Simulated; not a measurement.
Reference: ZnTe (F-43m), PBEsol with spin-orbit coupling, rigid bands (plane waves, PAW); axes and stresses refer to this cell.

```xyz
2
Lattice="0.0000 3.0329 3.0329 3.0329 0.0000 3.0329 3.0329 3.0329 0.0000" Properties=species:S:1:pos:R:3 pbc="T T T"
Zn     3.0329     3.0329     3.0329
Te     1.5165     1.5165     1.5165
```

The electron conductivity mass is 0.087 mₑ, the band gap is 0.96 eV and the hole conductivity mass is 0.46 mₑ.

Task: After one change the values are electron conductivity mass 0.36 mₑ; band gap 1.49 eV; hole conductivity mass 0.36 mₑ. Which change was made?
A. hydrostatic pressure -2 GPa
B. hydrostatic pressure 10 GPa
C. hydrostatic pressure 2 GPa
D. hydrostatic pressure 5 GPa

Result: B, hydrostatic pressure 10 GPa

Masses are for dilute carriers at 300 K, harmonic means over directions unless an axis is named. Stresses and pressures are the targets of the relaxation.  The structure type is held under load, also where the real crystal would transform.
